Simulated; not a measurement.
Equilibrium lattice constant a of ZnS (P6₃mc, No. 186, 12 atoms in the cell; start COD 9013162; wurtzite-6H, a stacking polytype) at several levels of theory

No measured value is used here.

| level (code) | value (Å) |
|---|---|
| LDA | 3.742 |
| PBE | [?] |
| PBEsol | [?] |
| PBE-D3(BJ) | 3.799 |
| r²SCAN | 3.810 |
| r²SCAN+rVV10 | 3.795 |

Task: Some entries are withheld; supply them.

Result: 
- PBE, value (Å): 3.848
- PBEsol, value (Å): 3.786

PBE, PBE-D3(BJ): the relaxation could not lower the start's symmetry, so the cell can be a saddle point above a distorted one. Cutoffs differ between the levels. The program's density-functional and Hartree–Fock values are scalar-relativistic unless marked +SOC, with PAW data made under PBE.
